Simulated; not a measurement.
rock salt PbS, (001) cell, on its own PBE lattice.

```
CELL_PARAMETERS angstrom
      4.24939     0.00000     0.00000
      0.00000     4.24939     0.00000
      0.00000     0.00000     6.00528
ATOMIC_POSITIONS crystal
  Pb 0.00000 0.00000 0.00000
  S  0.50000 0.50000 0.00000
  Pb 0.50000 0.50000 0.50000
  S  0.00000 0.00000 0.50000
```

Levels used, each named beside its values: PBE (plane waves to 420 eV, PAW); r2SCAN (plane waves to 500 eV, PAW); PBE with spin-orbit coupling (plane waves to 420 eV, PAW); HSE06 (plane waves to 420 eV, PAW); HSE06 with spin-orbit coupling (plane waves to 420 eV, PAW). Geometries and values that name no level are of the first. Values not marked SOC have no spin–orbit coupling. Its k-point mesh 7×7×5, Fermi–Dirac width 0.01 eV. HSE06 ran on meshes of its own (5×5×4, 4×4×3); its edges and gaps are taken over the mesh and over extra points off it, mostly where PBE has its edges.

All levels ran on one geometry.

```json
[
 {"level": "PBE", "mesh": "7×7×5", "gap (eV)": "0.49", "valence edge over the mean potential (eV)": "3.58", "conduction edge (eV)": "4.07"},
 {"level": "r2SCAN", "mesh": "7×7×5", "gap (eV)": "0.75", "valence edge over the mean potential (eV)": "3.45", "conduction edge (eV)": "4.20"},
 {"level": "HSE06", "mesh": "5×5×4", "gap (eV)": "?", "valence edge over the mean potential (eV)": "?", "conduction edge (eV)": "?"},
 {"level": "PBE+SOC", "mesh": "7×7×5", "gap (eV)": "under 0.05", "valence edge over the mean potential (eV)": "–", "conduction edge (eV)": "–"},
 {"level": "HSE06+SOC", "mesh": "4×4×3", "gap (eV)": "?", "valence edge over the mean potential (eV)": "?", "conduction edge (eV)": "?"}
]
```

**Question.** Complete the blanks.

**Answer.** 
- HSE06, gap (eV): 0.94
- HSE06, valence edge over the mean potential (eV): 3.28
- HSE06, conduction edge (eV): 4.22
- HSE06+SOC, gap (eV): 0.44
- HSE06+SOC, valence edge over the mean potential (eV): 3.27
- HSE06+SOC, conduction edge (eV): 3.71
